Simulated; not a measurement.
Start from HgS (space group P3_221, No. 154; a = 4.4649 Å, c = 9.7582 Å; made of chains).

(Cell as relaxed with PBE.)

Levels (PAW): PBE (420 eV, no spin-orbit coupling); r2SCAN (500 eV, spin-orbit coupling left out).

Each level relaxes its own structure.

```csv
base,PBE,r2SCAN
volume per atom,28.08 Å³,25.35 Å³
lattice parameter a,4.465 Å,4.268 Å
band gap,1.83 eV,1.92 eV
```

The change: every S is replaced by O; the structure is relaxed again.

| quantity | PBE | r2SCAN |
|---|---|---|
| shift of the gap caused by the change | -0.20 eV | -0.18 eV |
| band gap | 1.62 eV | 1.74 eV |
| volume per atom | 18.89 Å³ | 16.79 Å³ |
| c/a ratio | 2.365 | 2.429 |

PBE's shift of the gap caused by the change lies 0.027 eV below r2SCAN's; PBE's band gap lies 0.12 eV below r2SCAN's; PBE's volume per atom lies 2.10 Å³ above r2SCAN's (12.5 %); PBE's c/a ratio lies 0.064 below r2SCAN's. Neither level is exact; r2SCAN is the comparison here, not a measurement.

Spin-orbit coupling, missing from the scalar runs, can matter with Hg. Stability against distortions was not tested. For HgO in this form, whether it has been made was not checked. No dispersion term is included, though the crystal is made of layers, chains or molecules, so its spacings can come out too wide.
